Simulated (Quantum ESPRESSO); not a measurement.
**Convergence test for TbGe2Co2 (I4/mmm, 5 atoms in the cell)**

```
Tb(CoGe)2
1.0
    1.98950    -1.98950     5.05150
    1.98950     1.98950     5.05150
   -1.98950    -1.98950     5.05150
Tb Ge Co
1 2 2
Direct
  0.00000   0.00000   0.00000
  0.00000   0.37250   0.37250
  0.00000   0.62750   0.62750
  0.50000   0.25000   0.75000
  0.50000   0.75000   0.25000
```
Moments meant for the start (each program seeds them in its own way; μB, in the order of the atoms Tb Ge Ge Co Co): 6.0 0.0 0.0 3.0 3.0.

Method: LDA (PZ), SSSP 1.1.2 efficiency (PBE) pseudopotentials (plane waves; Quantum ESPRESSO).

The starting cell comes from a database of published, mostly measured structures (it also holds non-ambient and calculated ones), without a prior relaxation at this level. In the base run only Tb keeps a large moment; with one Tb in the cell, the Tb moments can only be parallel to each other, and antiferromagnetic orders of Tb were not tried. With U or open f shells several self-consistent states can exist. The f electrons are in the valence without U or exact exchange, which can misplace them near the Fermi level. Spin-orbit terms, which matter for f shells, are left out. In the base run, with a pressure of about -11 GPa the cell is away from its equilibrium volume at this level.

Held fixed: ecutwfc = 50 Ry; ecutrho = 400 Ry; occupations = smearing; smearing = methfessel-paxton; degauss = 0.019992 Ry; nspin = 2; input_dft = pz; potentials = {Tb: Tb.GGA-PBE-paw-v1.0.UPF, Ge: ge_pbe_v1.4.uspp.F.UPF, Co: Co_pbe_v1.2.uspp.F.UPF}; conv_thr = 1e-11 Ry; mixing_beta = 0.3.

ΔF is the free energy per atom less that of the last row (automatic 5 5 5 1 1 1).

The magnetic state is not the same in all runs (site moments differ, or a search went on to a lower state), so steps between rows are not convergence errors alone.

The series runs over K_POINTS = automatic 1 1 1 1 1 1; automatic 2 2 2 1 1 1; automatic 3 3 3 1 1 1; automatic 4 4 4 1 1 1; automatic 5 5 5 1 1 1.

Q: From which setting on does the energy stay within 1 meV/atom of the last one?

A: From K_POINTS = automatic 4 4 4 1 1 1 on; the one before it is off by 11 meV/atom. Only the last setting checks this, so the series should go further.

Q: From which setting on does the largest force stay within 0.01 eV/Å of the last one?

A: From K_POINTS = automatic 4 4 4 1 1 1 on; the one before it is off by 0.094 eV/Å. Only the last setting checks this, so the series should go further.

```csv
K_POINTS,ΔF (meV/atom),pressure (GPa),largest force (eV/Å),size of the net moment (μB/atom),k-points,iterations,ending
automatic 1 1 1 1 1 1,1229.9,-6.84,0.898,1.44,1,33,converged
automatic 2 2 2 1 1 1,–,–,–,–,3,100,not converged
automatic 3 3 3 1 1 1,10.8,-10.99,0.662,1.26,6,59,converged
automatic 4 4 4 1 1 1,-0.51,-11.17,0.561,1.19,11,47,converged
automatic 5 5 5 1 1 1,0.00,-11.17,0.568,1.18,18,42,converged
```
